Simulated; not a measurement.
The parent structure is Ir in the fcc (Cu type) structure (space group Fm-3m, No. 225; a = 3.872 Å; relaxed with 0.1 eV smearing). Axes: x, y, z lie along the cube axes.

Computed with PBE, PAW, 420 eV (spin-orbit coupling left out).

Strains are applied to the cell and any free atomic positions relax.

One change was made to it. Results:

| quantity | base | after |
|---|---|---|
| shortest interatomic distance | 2.738 Å | 2.714 Å |
| pressure (mean of the normal stresses, compression positive) | 0.0 GPa | 0.1 GPa |
| energy relative to the base (free energy F) | 0 meV/atom | +3.4 meV/atom |

### Question
Which change produced these results?
A. tensor shear ε_xy = +0.57 %
B. tensor shear ε_xy = +1.43 %
C. tensor shear ε_xy = +0.86 %
D. tensor shear ε_xy = +1.14 %
E. tensor shear ε_xy = +0.29 %

### Answer
C, tensor shear ε_xy = +0.86 %. For comparison, the energy relative to the base in the other runs: tensor shear ε_xy = +1.14 % gives +6.0 meV/atom; tensor shear ε_xy = +0.29 % gives +0.4 meV/atom; tensor shear ε_xy = +1.43 % gives +9.5 meV/atom; tensor shear ε_xy = +0.57 % gives +1.5 meV/atom.

Whether these cells are dynamically stable was not tested. The final runs are not spin-polarised.
